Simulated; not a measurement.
System: interstitial H in zinc-blende AlSb (charge state -1). The step: a concerted move, in which H travels most; the atom moves 2.06 Å along (-0.07, -0.07, -0.32) of the unit cell; the moving atom starts with neighbours Al at 1.69 Å and ends with Al at 1.60 Å. A PBE band (plane-wave PAW, one k-point at (0.250, 0.250, 0.250), 64 host sites, 32 SCF runs with any check of the saddle's order, static, no finite-size correction) gives a forward barrier of 1.13 eV. The saddle point's order was not checked, and it lies on a symmetry element of the cell, where a band can be held. The charge state is imposed; whether it is stable for some Fermi level was not computed. Sites that were not tried may lie lower.

Single points at the band's start and saddle point can refine it. Rough cost of one point, in units of the band's mean SCF on the same machine:

```csv
Level,Cost of one point
"PBE, a 2×2×2 k-point mesh shifted by half a step",about 4
"r2SCAN at 500 eV, one k-point at (0.250, 0.250, 0.250)",about 2
```

Q: Which of these move the barrier by more than 0.1 eV, and how far does each move it?

A: PBE, a 2×2×2 k-point mesh shifted by half a step: +0.13 eV; r2SCAN at 500 eV, one k-point at (0.250, 0.250, 0.250): +0.06 eV. Each functional is compared with PBE at the same k-points.

The program is a first-principles code.
